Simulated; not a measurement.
Step 2 of the relaxation of N vacancy in zinc-blende GaN, charge 0: positions (Å) and forces (eV/Å). The numbers are results of PBE, PAW (plane waves to 420 eV), not measurements. 2×2×2 shifted k-points, spin-polarised from a moment of 1 μB. The relaxation began from the geometry relaxed at the charge before, with small random moves.

```
63
Lattice="9.0971 0.0000 0.0000 0.0000 0.0000 -9.0971 0.0000 9.0971 0.0000" Properties=species:S:1:pos:R:3:forces:R:3 pbc="T T T"
Ga     0.0160    -0.0057    -0.0079   -0.2060    0.2195    0.1661
Ga     0.0079     2.3060    -2.2240    0.3523    0.0069   -0.2767
Ga     2.2807     2.2855    -0.0094   -0.1509    0.0528   -0.0195
Ga     2.2795     0.0010    -2.2829   -0.0708    0.0257    0.3418
N      1.1530     1.1518    -3.3949   -0.3628   -0.0646    0.1318
N      3.4073     1.1501    -1.1259    0.0623   -0.1404   -0.2509
N      3.3948     3.4053    -3.3763    0.1162    0.1569   -0.3756
Ga     0.0299     4.5389    -0.0428   -0.0036   -0.3112    0.2736
Ga     0.0036     6.8324    -2.2616    0.0373   -0.1307   -0.0685
Ga     2.2605     6.8215     0.0000    0.2625    0.0557    0.0710
Ga     2.2467     4.5187    -2.2495    0.0746    0.1063    0.2320
N      1.1335     7.9564    -1.1207    0.1976    0.1333   -0.2901
N      1.1425     5.6723    -3.3800   -0.2400    0.0444   -0.2711
N      3.3993     5.6837    -1.1296    0.0382   -0.0380   -0.0346
N      3.4091     7.9626    -3.4013    0.0892   -0.0533   -0.1045
Ga     0.0017    -0.0016    -4.5425   -0.0191    0.1455    0.0772
Ga     0.0089     2.2779    -6.8371   -0.0069    0.0346    0.3555
Ga     2.2593     2.2800    -4.5280    0.1877    0.0767   -0.2713
Ga     2.2855     0.0035    -6.8088   -0.1132    0.0647   -0.1449
N      1.1384     3.4137    -5.6795   -0.0474    0.0358   -0.0453
N      1.1334     1.1646    -7.9715    0.1533   -0.3663    0.0052
N      3.4113     1.1425    -5.6756   -0.0170    0.0387    0.0716
N      3.3907     3.4076    -7.9585    0.3715    0.2538   -0.1193
Ga    -0.0182     4.5357    -4.5434    0.4594    0.2121   -0.0421
Ga    -0.0012     6.8215    -6.8168    0.0460   -0.0624   -0.0800
Ga     2.2757     6.8204    -4.5396    0.0041   -0.1054    0.0755
Ga     2.2675     4.5566    -6.8319    0.0690   -0.2255    0.2949
N      1.1387     7.9564    -5.6751    0.0157    0.0357   -0.0746
N      1.1504     5.6689    -7.9690   -0.2822    0.1711    0.0030
N      3.4077     5.6867    -5.6836   -0.0023   -0.0049    0.0155
N      3.4105     7.9606    -7.9552   -0.0477    0.0086   -0.0438
Ga     4.5501     0.0043     0.0058    0.0114   -0.0330    0.0600
Ga     4.5476     2.2866    -2.2758    0.0669   -0.1447    0.2153
Ga     6.8268     2.2921     0.0218   -0.0204   -0.2706   -0.2963
Ga     6.8275     0.0100    -2.2693   -0.0262   -0.0072   -0.0387
N      5.6889     3.4138    -1.1319    0.0347   -0.0083    0.0053
N      5.6868     1.1465    -3.4013    0.0005   -0.0617   -0.0736
N      7.9787     1.1543    -1.1483   -0.2387   -0.1340    0.4721
N      7.9799     3.4132    -3.4030   -0.2628   -0.0582    0.1402
Ga     4.5608     4.5621    -0.0095   -0.2599   -0.1898    0.1927
Ga     4.5486     6.8252    -2.2698   -0.0399   -0.0290    0.0038
Ga     6.8255     6.8226     0.0072    0.0406    0.0516    0.0604
Ga     6.8285     4.5373    -2.2664    0.0133    0.2191   -0.0079
N      5.6904     7.9632    -1.1346   -0.0001    0.0019    0.0452
N      5.6831     5.6885    -3.4062    0.1307   -0.0599    0.0726
N      7.9829     5.6838    -1.1211   -0.3202    0.0116   -0.2948
N      7.9647     7.9614    -3.3973   -0.0121    0.0235   -0.0880
Ga     4.5505     0.0011    -4.5431    0.0197    0.0499    0.0075
Ga     4.5481     2.2757    -6.8162   -0.0593   -0.0224    0.0073
Ga     6.8305     2.2713    -4.5441   -0.0319   -0.0262    0.0045
Ga     6.8288     0.0010    -6.8173   -0.0195    0.0435   -0.0083
N      5.6860     3.4136    -5.6766    0.0079    0.0045   -0.0016
N      5.6880     1.1426    -7.9550    0.0210   -0.0252    0.0145
N      7.9663     1.1411    -5.6805    0.0519   -0.0284   -0.0417
N      7.9722     3.4012    -7.9607    0.0643    0.3680   -0.0785
Ga     4.5489     4.5603    -4.5465   -0.1415   -0.1340    0.1167
Ga     4.5454     6.8252    -6.8169    0.0506   -0.0012   -0.0306
Ga     6.8267     6.8275    -4.5401   -0.0082   -0.0333   -0.0321
Ga     6.8234     4.5499    -6.8179    0.0826    0.0018   -0.0243
N      5.6883     7.9617    -5.6823    0.0036   -0.0129    0.0466
N      5.6899     5.6841    -7.9546   -0.0284    0.0506    0.0054
N      7.9665     5.6826    -5.6808   -0.1147    0.0609    0.0140
N      7.9667     7.9622    -7.9540    0.0166    0.0169   -0.0697
```

The cell's energy here lies 0.094 eV above the relaxed end, reached after 4 steps.
